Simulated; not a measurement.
We consider TeO₂ (P4₁2₁2, No. 92), described by PBE (plane waves, PAW).

Settings: plane-wave cutoff 500 eV, scalar-relativistic PAW data made under PBE.

Computed at the level's own relaxed cell.

Task: Estimate the equilibrium volume per atom, equilibrium lattice constant a and lattice parameter c that the calculation returns.

Result: 
- equilibrium volume per atom: 15.93 Å³/atom
- equilibrium lattice constant a: 4.997 Å
- lattice parameter c: 7.654 Å

Note: the volume lies 9 % above that of the published cell.

Spin–orbit coupling is not included.

Static lattice: no zero-point or thermal effects.

The program is a first-principles code.
